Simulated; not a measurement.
End structure of F on the 1x1 (111) surface of fluorite (cut with top plane F), one in a 2x2 cell, started at the site 'top Ca':

```xyz
37
Lattice="7.7923 0.0000 0.0000 -3.8962 6.7483 0.0000 0.0000 0.0000 27.0000" Properties=species:S:1:pos:R:3 pbc="T T T"
F      0.0000     0.0000     9.5143
F     -1.9481     3.3742     9.5143
F      3.8962     0.0000     9.5143
F      1.9481     3.3742     9.5143
Ca     0.0000     2.2494    10.3275
Ca    -1.9481     5.6236    10.3275
Ca     3.8962     2.2494    10.3275
Ca     1.9481     5.6236    10.3275
F      1.9481     1.1247    11.1266
F      0.0000     4.4989    11.1266
F      5.8442     1.1247    11.1266
F      3.8962     4.4989    11.1266
F      0.0000     2.2494    12.6987
F     -1.9481     5.6236    12.6987
F      3.8962     2.2494    12.6987
F      1.9481     5.6236    12.6987
Ca     1.9552     1.1206    13.5019
Ca     0.0000     4.5071    13.5019
Ca     5.8371     1.1206    13.5019
Ca     3.8962     4.4989    13.4903
F      0.0000     0.0037    14.3041
F     -1.9449     3.3723    14.3041
F      3.8962     0.0000    14.2845
F      1.9449     3.3723    14.3041
F      1.9575     1.1193    15.8808
F      0.0000     4.5098    15.8808
F      5.8348     1.1193    15.8808
F      3.8962     4.4989    15.8484
Ca     0.0000     0.0272    16.6673
Ca    -1.9245     3.3606    16.6673
Ca     3.8962     0.0000    16.7327
Ca     1.9245     3.3606    16.6673
F      0.0000     2.2494    17.4517
F     -2.0223     5.5808    17.4405
F      3.8962     2.3351    17.4405
F      2.0222     5.5808    17.4405
F      3.8962     0.0000    18.9852
```

Model: 37-atom slab, 8.0 Å thick at the start under the adsorbate (thin: gaps and levels are the slab's own), 3x3x1 mesh, Fermi-Dirac 0.01 eV, dipole correction, single point; on the structure that PBE left under its start's symmetry; spin-polarised, ending with about 1.0 μB a cell; orders that need a larger cell were not tried, no spin-orbit, no U, no dispersion correction. The program's check for a lower electronic state was not made.

A negative adsorption energy means that the adsorbate is more stable on the surface than in its reference.

**Question.** Give the highest filled level below the top vacuum level at the level HSE06, at the PBE geometry and the start's symmetry.

**Answer.** 9.32 eV

**Question.** Estimate the gap of the slab on its k-mesh that HSE06, at the PBE geometry and the start's symmetry returns for this input.

**Answer.** 1.30 eV

**Question.** Predict the change of the step from the bottom to the top vacuum level, against the clean slab from HSE06, at the PBE geometry and the start's symmetry.

**Answer.** -0.22 eV

**Question.** Estimate the adsorption energy against ½ F2(g) at the same level that HSE06, at the PBE geometry and the start's symmetry returns for this input.

**Answer.** 0.83 eV
